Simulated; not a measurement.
## Nb3Sn: biaxial strain −0.64 %, plane normal [110], relaxed out of plane

The parent structure is Nb₃Sn in the A15 (Cr3Si type) structure (space group Pm-3n, No. 223; a = 5.259 Å). Axes: x, y, z lie along the cube axes.

It is then changed as follows: compressive biaxial strain of 0.64 % in the plane normal to [110], as in epitaxy on a mismatched substrate; the out-of-plane cell vector and the atoms relax.

Method: PBEsol/PAW, no spin-orbit coupling. Γ-centred 9×9×9 mesh, Fermi–Dirac width 0.05 eV.

| quantity | base | changed | shift |
|---|---|---|---|
| volume per atom | 18.18 Å³ | 18.13 Å³ | -0.05 Å³ |
| space group | Pm-3n (No. 223) | Cccm (No. 66) | – |
| shortest interatomic distance | 2.629 Å | 2.607 Å | -0.0228 Å |
| energy relative to the base (free energy F) | 0 meV/atom | +0.2 meV/atom | +0.2 meV/atom |
| band gap | zero | zero | – |
| out-of-plane strain (rough) | – | +1.03 % | – |

Final structure (turned so that z lies along the plane normal):

```yaml
crystal:
  lattice:
    - [5.22491, 0.00000, 0.00000]
    - [0.00000, 7.38914, 0.00000]
    - [0.00000, 3.69457, 3.75677]
  atoms:
    - { symbol: Nb, position: [0.50000, 0.99377, 0.25886] }
    - { symbol: Nb, position: [0.50000, 0.00623, 0.74114] }
    - { symbol: Nb, position: [0.25000, 0.50000, 0.50000] }
    - { symbol: Nb, position: [0.75000, 0.50000, 0.50000] }
    - { symbol: Nb, position: [0.00000, 0.75263, 0.74114] }
    - { symbol: Nb, position: [0.00000, 0.24737, 0.25886] }
    - { symbol: Sn, position: [0.00000, 0.00000, 0.00000] }
    - { symbol: Sn, position: [0.50000, 0.50000, 0.00000] }
```

Without a gap, meshes like the base's 9×9×9 leave anisotropic stresses uncertain by several tenths of a GPa, and small strain energies with them. Whether these cells are dynamically stable was not tested. All final runs are without spin polarisation.
